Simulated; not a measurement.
A geometry from early in the relaxation of a constructed model of the (111) surface of fcc Ni, a layer of Fe in place of the second plane, its moments started against those of the Ni (bottom of the slab: a bare face, its two planes held).

```yaml
crystal:
  lattice:
    - [2.48857, 0.00000, 0.00000]
    - [-1.24429, 2.15517, 0.00000]
    - [0.00000, 0.00000, 26.50000]
  atoms:
    - { symbol: Ni, position: [0.33333, 0.66667, 0.30650] }
    - { symbol: Ni, position: [0.66667, 0.33333, 0.38317] }
    - { symbol: Ni, position: [0.00000, 0.00000, 0.45985] }
    - { symbol: Ni, position: [0.33333, 0.66667, 0.53653] }
    - { symbol: Fe, position: [0.66667, 0.33333, 0.61501] }
    - { symbol: Ni, position: [0.00000, 0.00000, 0.69350] }
```

Set-up: 6 atoms, 10.3 Å thick at the start (thin: gaps and levels are the slab's own); mesh 17x17x1; 0.1 eV smearing; dipole correction on; one frame; held to the start's symmetry, so lower structures may exist; spin-polarised, no spin-orbit, no U. The relaxation ended with the top three planes (Ni4, Fe5, Ni6) magnetised against the bottom three, so the slab isn't a simple ferromagnet, and other magnetic orders may lie lower and give other forces.

**Question.** Which of the free atoms feel forces over three tenths of the largest in PBE, and what are they? Held atoms (counted from 1): 1, 2.

**Answer.** 

| atom | Fx (eV/Å) | Fy | Fz |
|---|---|---|---|
| Ni6 | 0.00 | 0.00 | -0.34 |
| Ni4 | 0.00 | 0.00 | 0.32 |
| Ni3 | 0.00 | 0.00 | -0.21 |
| Fe5 | 0.00 | 0.00 | 0.20 |
